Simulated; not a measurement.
# Au under a change: biaxial strain −1.00 %, plane normal [001], relaxed out of plane

The parent structure is Au in the fcc (Cu type) structure (space group Fm-3m, No. 225; a = 4.158 Å; relaxed with 0.1 eV smearing). Axes: x, y, z lie along the cube axes.

Perturbation: compressive biaxial strain of 1.00 % in the plane normal to [001], as in epitaxy on a mismatched substrate; the out-of-plane cell vector and the atoms relax.

The values are results of DFT with PBE, PAW potentials and a 420 eV plane-wave cutoff, spin-orbit coupling left out, not measurements. Settings: 27×27×27 k-points, 0.1 eV Fermi–Dirac smearing.

Volume per atom: 17.92 Å³ (base 17.97 Å³)
Shortest interatomic distance: 2.911 Å (base 2.940 Å)
Energy relative to the base (free energy F): +0.6 meV/atom
Pressure (mean of the normal stresses, compression positive): 0.4 GPa (base 0.0 GPa)
Band gap: zero (base zero)
Out-of-plane strain: +1.77 %
Ratio −ε⊥/ε∥: 1.77
Mean in-plane stress (compression positive): +0.6 GPa

Cost of the whole job for the changed cell (relaxation, final SCF and bands): about 70 core-seconds (a rough figure).

No phonon test of stability was made.
